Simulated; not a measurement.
**bixbyite In2O3: the defect In interstitial**

Method: PBE, PAW (plane waves to 420 eV). The supercell holds 80 host sites (1×1×1 repeats of a cell of 80 atoms), with a 2×2×2 Γ-centred k-point sampling for the final energies. Site at the start: void with 4In6O nearest. Finite-size correction: monopole term and site-potential alignment. Dielectric constants: PBE linear response of the host. Host gap at this level: 0.94 eV. Finite-size and sampling errors can reach tenths of an eV here. The semilocal functional narrows the gap, so deep levels can fall outside it. Spin–orbit coupling is left out, which matters for these heavy elements. Each state is the lowest found from its start.

Formation energies E_f are given with the Fermi level at the valence-band maximum. Chemical conditions: In-rich (Δμ(In) = 0.00 eV; only phases computed here count, gases as isolated molecules at 0 K); O-rich (Δμ(In) = -3.89 eV; only phases computed here count, gases as isolated molecules at 0 K). Reference phases: In: tetragonal indium.

In at least one state atoms left their starting sites on relaxation (a large move, or an atom on the emptied site), so the name describes the start.

The name describes the start; the neighbours show where the atoms ended.

Charges with a result: +3, +2, +1, 0. Others weren't obtained, and one of them could lie lower, also by skipping a charge.

```json
[
 {"charge": "+3", "moment (μB)": "not spin-polarised", "point group": "C3", "largest move off a lattice site (Å)": "0.69", "neighbours of the last In atom of the defect at the end (Å)": "O 2.18, O 2.18, O 2.18, O 2.30, O 2.30, O 2.30", "image correction with alignment (eV)": "2.25", "E_f, In-rich (eV)": "-1.28", "E_f, O-rich (eV)": "2.61"},
 {"charge": "+2*", "moment (μB)": "quenched", "point group": "C3", "largest move off a lattice site (Å)": "0.70", "neighbours of the last In atom of the defect at the end (Å)": "O 2.19, O 2.19, O 2.19, O 2.32, O 2.32, O 2.33", "image correction with alignment (eV)": "–", "E_f, In-rich (eV)": "–", "E_f, O-rich (eV)": "–"},
 {"charge": "+1*", "moment (μB)": "not spin-polarised", "point group": "C3", "largest move off a lattice site (Å)": "0.73", "neighbours of the last In atom of the defect at the end (Å)": "O 2.19, O 2.19, O 2.19, O 2.34, O 2.34, O 2.34", "image correction with alignment (eV)": "–", "E_f, In-rich (eV)": "–", "E_f, O-rich (eV)": "–"},
 {"charge": "0*", "moment (μB)": "quenched", "point group": "C3i", "largest move off a lattice site (Å)": "1.45", "neighbours of the last In atom of the defect at the end (Å)": "O 2.14, O 2.14, O 2.15", "image correction with alignment (eV)": "–", "E_f, In-rich (eV)": "–", "E_f, O-rich (eV)": "–"}
]
```

* At this level the carrier isn't localised at the defect: at charge +2 electrons occupy the conduction band; at charge +1 electrons occupy the conduction band; at charge 0 electrons occupy the conduction band. Such a state is shallow or no state of the defect, and this cell gives it no level.

Point groups are those of the whole cell at tolerances of 0.03 and 0.1 Å ("near" where only the looser one holds); none is given for unsettled states.

Starting moments that weren't kept: charge +2 began with 1 μB and ended with 0.0; charge 0 began with 1 μB and ended with 0.0.

Flagged in the runs: a doubtful potential alignment, a host whose relaxation on this sampling wasn't shown to rest, a strain field that reaches the edge of the cell, host ions not shown at rest.
